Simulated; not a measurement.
Terminations of the (0001) surface of hcp Ru, measured from the surface 'clean 1x1'. Atoms come from or go to: Bi: rhombohedral Bi, Cr: bcc Cr, antiferromagnetic, Fe: bcc Fe, ferromagnetic, I: ½ I2(g), In: tetragonal indium, Ir: fcc Ir, Mn: fcc-type Mn, layered antiferromagnet, Re: hcp Re, Ru: hcp Ru, Si: silicon, Sn: beta tin, Ta: bcc Ta, Y: hcp Y. ΔE is the energy of forming the row's surface from that one (negative: more stable at these reservoirs); the vacuum level's shift is aligned on the shared bottom. No zero-point or thermal terms. These are constructed structures in small cells; real faces may alloy, dewet or reconstruct in larger ones, and not all known structures of the face are among them. Slabs of about 11 Å, Fermi-Dirac smearing of 0.1 eV. Bottom of the slabs: a bare face, its two planes held. Relaxed from the named starts with such symmetry as they have, on meshes of like density; energies extrapolated to zero smearing; spin only where a row says so; no spin-orbit coupling, no U. Brackets mark spin-polarised runs, whose order is one that fits the cell. A dash marks a value that is undefined for that row (no clear gap, or no work function of a gapped slab) or was not read reliably on its mesh.

These are PBE (plane waves to 420 eV, PAW) values and carry that method's errors.

```
surface                                                                               atoms added per 1x1  ΔE per 1x1 (eV)  shift of the vacuum level (eV)  work function (eV)
-----------------------------------------------------------------------------------  --------------------  ---------------  ------------------------------  ------------------
a pseudomorphic layer of Fe in the other hollow [spin, 2.7 μB a cell]                               +1 Fe                ?                           -0.50                4.48
a layer of Ta in place of the second plane                                                   -1 Ru, +1 Ta             0.09                           -0.33                4.64
(√3x√3)R30° layer of Bi, one a cell, on the site that continues the host's stacking             +0.333 Bi            -0.47                           -0.87                4.12
p(2x2) layer of I, one a cell, on the site that continues the host's stacking                     +0.25 I            -0.55                           -0.88                4.11
(√3x√3)R30° surface alloy, Y on one Ru site of the top plane (3 Ru–Y bonds broke)     -0.333 Ru, +0.333 Y            -0.53                           -2.07                2.89
a layer of In in place of the third plane                                                    +1 In, -1 Ru                ?                           -0.11                4.96
a layer of Ir in place of the second plane                                                   +1 Ir, -1 Ru                ?                            0.23                5.21
a pseudomorphic layer of Cr in the other hollow [spin start, no net moment]                         +1 Cr             0.62                           -0.25                4.71
a pseudomorphic layer of Sn in the other hollow                                                     +1 Sn                ?                           -1.35                3.65
(√3x√3)R30° surface alloy, Mn on one Ru site of the top plane [spin, 2.8 μB a cell]  +0.333 Mn, -0.333 Ru                ?                           -0.19                4.78
a layer of Re in place of the second plane                                                   +1 Re, -1 Ru            -0.40                           -0.41                4.55
(√3x√3)R30° surface alloy, Si on one Ru site of the top plane                        -0.333 Ru, +0.333 Si            -0.50                           -0.29                4.70
```

Q: Complete the blanks.

A: 
- a pseudomorphic layer of Fe in the other hollow [spin, 2.7 μB a cell], ΔE per 1x1 (eV): 0.26
- a layer of In in place of the third plane, ΔE per 1x1 (eV): 1.28
- a layer of Ir in place of the second plane, ΔE per 1x1 (eV): 0.02
- a pseudomorphic layer of Sn in the other hollow, ΔE per 1x1 (eV): 0.46
- (√3x√3)R30° surface alloy, Mn on one Ru site of the top plane [spin, 2.8 μB a cell], ΔE per 1x1 (eV): -0.05
